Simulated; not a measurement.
Results of LDA (plane waves, PAW) for Rb2TiCl6 (Fm-3m, No. 225, 9 atoms in the cell; start COD 1010193).

Run with plane-wave cutoff 520 eV, 6×6×6 k mesh, Fermi–Dirac smearing 0.01 eV, no spin polarisation, scalar-relativistic PAW data made under PBE.

Cell (relaxed at this level):

```xyz
9
Lattice="0.0000 4.7874 4.7874 4.7874 0.0000 4.7874 4.7874 4.7874 0.0000" Properties=species:S:1:pos:R:3 pbc="T T T"
Rb     7.1812     7.1812     7.1812
Rb     2.3937     2.3937     2.3937
Ti     0.0000     0.0000     0.0000
Cl     4.7874     4.7874     7.2576
Cl     4.7874     4.7874     2.3173
Cl     4.7874     7.2576     4.7874
Cl     4.7874     2.3173     4.7874
Cl     7.2576     4.7874     4.7874
Cl     2.3173     4.7874     4.7874
```

**Question.** Estimate the band gap, smallest direct gap on the k points sampled and direct gap at Γ that the calculation returns.

**Answer.** 
* **band gap**: 1.98 eV
* **smallest direct gap on the k points sampled**: 2.01 eV
* **direct gap at Γ**: 2.03 eV

Note: the relaxation could not lower the start's symmetry, so a distorted cell can lie lower.

Spin–orbit coupling is not included.

Computed values are for the static lattice.

It cost very roughly 40 core-seconds of CPU time.
